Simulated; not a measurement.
Consider MgSe in the rock salt structure (space group Fm-3m, No. 225; a = 5.472 Å). Axes: x, y, z lie along the cube axes.

All numbers come from r2SCAN, no SOC.

It is then changed as follows: an isotropic linear strain of −1.46 %, atoms relaxed at fixed cell.

**Question.** Predict the stress tensor and what it implies for the stiffness.

**Answer.** Stress of the strained cell less that of the base (GPa, compression positive):
```
   3.20    0.00    0.00
   0.00    3.20    0.00
   0.00    0.00    3.20
```

Then B = −ΔP/(ΔV/V₀) with ΔV/V₀ = -0.0432 gives secant stiffness values (nonlinear terms included at this strain): B ≈ 74 GPa.

As a check, the harmonic strain energy −½ V₀ Δσ:ε is 9.0 meV/atom; the computed energy rise is 8.5 meV/atom.

Whether these cells are dynamically stable was not tested.
